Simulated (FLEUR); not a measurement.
Input and output of a self-consistent single point for Tb (P-3m1, 2 atoms in the cell) (FLEUR).

Method of the run: FLEUR with PBEsol, all-electron FLAPW (FLEUR), scalar-relativistic valence.

```yaml
crystal:
  lattice:
    - [1.79460, -3.10834, 0.00000]
    - [1.79460, 3.10834, 0.00000]
    - [0.00000, 0.00000, 5.67293]
  atoms:
    - { symbol: Tb, position: [0.33333, 0.66667, 0.25881], spin: 6.0 }
    - { symbol: Tb, position: [0.66667, 0.33333, 0.75000], spin: 6.0 }
```
(The spins are starting values, not results.)

Reference input (self-consistent single point, DFT, PBEsol, all-electron FLAPW (FLEUR), scalar-relativistic valence): Kmax = 3.8 1/bohr; GmaxXC = 15.2 1/bohr; xcFunctional = PBEs; jspins = 2; l_soc = F; mode = hist; fermiSmearingEnergy = 0.00367493 Htr; mesh (inpgen div1-3) = 5 5 3; inpgen gamma flag = false; Gmax = 15.2 1/bohr; numbands = 0; maxIterBroyd = 15. This run's input differs from it in these lines:

```diff
@@ -25,3 +25,3 @@
       <cutoffs Kmax="3.8" Gmax="15.2" GmaxXC="15.2" numbands="0"/>
-      <scfLoop itmax="60" minDistance="0.00001" maxIterBroyd="15" imix="Anderson" alpha="0.05" precondParam="0.0" spinf="2.0"/>
+      <scfLoop itmax="60" minDistance="0.0000001" maxIterBroyd="15" imix="Anderson" alpha="0.05" precondParam="0.0" spinf="2.0"/>
       <coreElectrons ctail="T" frcor="F" kcrel="0" coretail_lmax="0"/>
@@ -31,3 +31,3 @@
       <expertModes spex="0" secvar="F"/>
-      <geometryOptimization l_f="T" forcealpha="1.0" forcemix="BFGS" epsdisp="0.00001" epsforce="0.00001"/>
+      <geometryOptimization l_f="F" forcealpha="1.0" forcemix="BFGS" epsdisp="0.00001" epsforce="0.00001"/>
       <ldaU l_linMix="F" mixParam="0.05" spinf="1.0"/>
```

Output (repeated stretches shortened):

```
 Iteration:     1   Distance:      63.54593352 me/bohr^3
 Iteration:     2   Distance:      53.87385449 me/bohr^3
 Iteration:     3   Distance:      23.90802434 me/bohr^3
 Iteration:     4   Distance:      47.48202077 me/bohr^3
 Iteration:     5   Distance:      56.95424685 me/bohr^3
   [... 51 lines left out ...]
 Iteration:    57   Distance:       0.00000522 me/bohr^3
 Iteration:    58   Distance:       0.00000512 me/bohr^3
 Iteration:    59   Distance:       0.00000518 me/bohr^3
 Iteration:    60   Distance:       0.00000513 me/bohr^3
 Run finished successfully
 Stop message:
   all done

[file out, last iteration]
             iter=     60
[...]
          total density-effective poten   -4.0030098919E+04
          total charge density-energy d   -5.0689923600E+02
 Updated energy parameters for spin:           1
 Updated energy parameters for spin:           2
[...]
 fermi energy and band-weighting factors:

[...]
   [... lines left out ...]
          first approx. to ef    (T=0)  :   0.321503 htr   (energy of the highest occ. eigenvalue)
FERHIS:  Fermi-Energy by histogram:
          bandgap                     :   0.000041 htr
          charge neutrality (T=0)     :   0.040000    (zero if the highest occ. eigenvalue is "entirely" occupied)
     EF_NEWTON:  Adjust Fermi-Energy by Newton-Method.
 Direct bandgap for spin            1 :    1.0822021420855310E-002  Htr
 Direct bandgap for spin            2 :    1.8520120022510467E-003  Htr
 ---->    free energy=                    -23430.3825462003 htr
   [... lines left out ...]
SPIN-2 FORCE FOR ATOM TYPE=  1  X=  0.000   Y= -3.916   Z=  2.727      FX_SP = 0.000000 FY_SP = 0.000000 FZ_SP =-0.045029
 ***** TOTAL FORCES ON ATOMS *****
 TOTAL FORCE FOR ATOM TYPE=  1  X=  0.000   Y= -3.916   Z=  2.727
                       FX_TOT= 0.000000 FY_TOT= 0.000000 FZ_TOT=-0.089782
No new postions, force convergence required= 0.00001; max force distance= 0.00000
---->    distance of charge densities for spin  1                 it=   60:     0.000001 me/bohr**3
---->    distance of charge densities for spin  2                 it=   60:     0.000005 me/bohr**3
---->    distance of charge densities for it=   60:     0.000005 me/bohr**3
---->    distance of spin densities for it=   60:     0.000005 me/bohr**3
GENERALIZED ANDERSON MIXING: alpha=   0.05000 History-length=3
     ******* it= 60  is completed********
```

The run ended after 60 iterations without reaching its tight minDistance of 0.0000001 me/bohr^3, though it did pass the reference's 0.00001. With l_f = F not all force terms are computed, so the "total force" in the output is incomplete and isn't the real force on the atom: the reference run, with l_f = T, gives 0.13 eV/Å. The small "bandgap" lines are level spacings on the coarse k-mesh, not a gap of this metal.

The starting cell has typed, rounded lattice constants, without a prior relaxation at this level. Its lattice was rescaled by up to half a per cent. One atom was moved a little off its site on purpose. Spin-orbit coupling is off. Values depend on the basis (sphere radii, cutoffs, local orbitals), which need not be converged.

Cost on one core of a shared machine: roughly 2 min.
